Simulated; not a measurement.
Step 2 of the relaxation of W vacancy + Nb on the W site in bcc W, charge 0: positions (Å) and forces (eV/Å). Computed with PBE, PAW (plane waves to 420 eV). 4×4×4 shifted k-points, no spin polarisation. The relaxation began from host sites. No random moves were made, so the site's symmetry is held.

```
53
Lattice="9.5529 0.0000 0.0000 0.0000 9.5529 0.0000 0.0000 0.0000 9.5529" Properties=species:S:1:pos:R:3:forces:R:3 pbc="T T T"
Nb     1.4786     1.4786     1.4786    0.8186    0.8186    0.8186
W     -0.0418    -0.0418     3.1732    0.5060    0.5060    0.3475
W      1.5836     1.5836     4.7818    0.0697    0.0697   -0.2968
W     -0.0012    -0.0012     6.4365    0.0457    0.0457   -0.6827
W      1.5541     1.5541     7.9928    0.6205    0.6205   -0.5622
W     -0.0418     3.1732    -0.0418    0.5060    0.3475    0.5060
W      1.5836     4.7818     1.5836    0.0697   -0.2968    0.0697
W     -0.0191     3.1822     3.1822    0.3580   -0.0621   -0.0621
W      1.5727     4.7844     4.7844    0.2031   -0.0966   -0.0966
W     -0.0033     3.1646     6.3915    0.0572    0.2271   -0.3470
W      1.5854     4.7870     7.9600    0.0613   -0.0332    0.0305
W     -0.0012     6.4365    -0.0012    0.0457   -0.6827    0.0457
W      1.5541     7.9928     1.5541    0.6205   -0.5622    0.6205
W     -0.0033     6.3915     3.1646    0.0572   -0.3470    0.2271
W      1.5854     7.9600     4.7870    0.0613    0.0305   -0.0332
W      0.0030     6.3931     6.3931   -0.0118   -0.2816   -0.2816
W      1.5364     8.0117     8.0117    0.5972   -0.5203   -0.5203
W      3.1732    -0.0418    -0.0418    0.3475    0.5060    0.5060
W      4.7818     1.5836     1.5836   -0.2968    0.0697    0.0697
W      3.1822    -0.0191     3.1822   -0.0621    0.3580   -0.0621
W      4.7844     1.5727     4.7844   -0.0966    0.2031   -0.0966
W      3.1646    -0.0033     6.3915    0.2271    0.0572   -0.3470
W      4.7870     1.5854     7.9600   -0.0332    0.0613    0.0305
W      3.1822     3.1822    -0.0191   -0.0621   -0.0621    0.3580
W      4.7844     4.7844     1.5727   -0.0966   -0.0966    0.2031
W      3.1905     3.1905     3.1905   -0.1057   -0.1057   -0.1057
W      4.7748     4.7748     4.7748    0.0400    0.0400    0.0400
W      3.1692     3.1692     6.3913    0.1737    0.1737   -0.2712
W      4.7782     4.7782     7.9762    0.0278    0.0278   -0.2205
W      3.1646     6.3915    -0.0033    0.2271   -0.3470    0.0572
W      4.7870     7.9600     1.5854   -0.0332    0.0305    0.0613
W      3.1692     6.3913     3.1692    0.1737   -0.2712    0.1737
W      4.7782     7.9762     4.7782    0.0278   -0.2205    0.0278
W      3.1654     6.3906     6.3906    0.2620   -0.2721   -0.2721
W      4.7803     7.9639     7.9639    0.0320   -0.0497   -0.0497
W      6.4365    -0.0012    -0.0012   -0.6827    0.0457    0.0457
W      7.9928     1.5541     1.5541   -0.5622    0.6205    0.6205
W      6.3915    -0.0033     3.1646   -0.3470    0.0572    0.2271
W      7.9600     1.5854     4.7870    0.0305    0.0613   -0.0332
W      6.3931     0.0030     6.3931   -0.2816   -0.0118   -0.2816
W      8.0117     1.5364     8.0117   -0.5203    0.5972   -0.5203
W      6.3915     3.1646    -0.0033   -0.3470    0.2271    0.0572
W      7.9600     4.7870     1.5854    0.0305   -0.0332    0.0613
W      6.3913     3.1692     3.1692   -0.2712    0.1737    0.1737
W      7.9762     4.7782     4.7782   -0.2205    0.0278    0.0278
W      6.3906     3.1654     6.3906   -0.2721    0.2620   -0.2721
W      7.9639     4.7803     7.9639   -0.0497    0.0320   -0.0497
W      6.3931     6.3931     0.0030   -0.2816   -0.2816   -0.0118
W      8.0117     8.0117     1.5364   -0.5203   -0.5203    0.5972
W      6.3906     6.3906     3.1654   -0.2721   -0.2721    0.2620
W      7.9639     7.9639     4.7803   -0.0497   -0.0497    0.0320
W      6.3907     6.3907     6.3907   -0.2800   -0.2800   -0.2800
W      8.0083     8.0083     8.0083   -0.5412   -0.5412   -0.5412
```

The cell's energy here lies 0.48 eV above the relaxed end, reached after 5 steps.
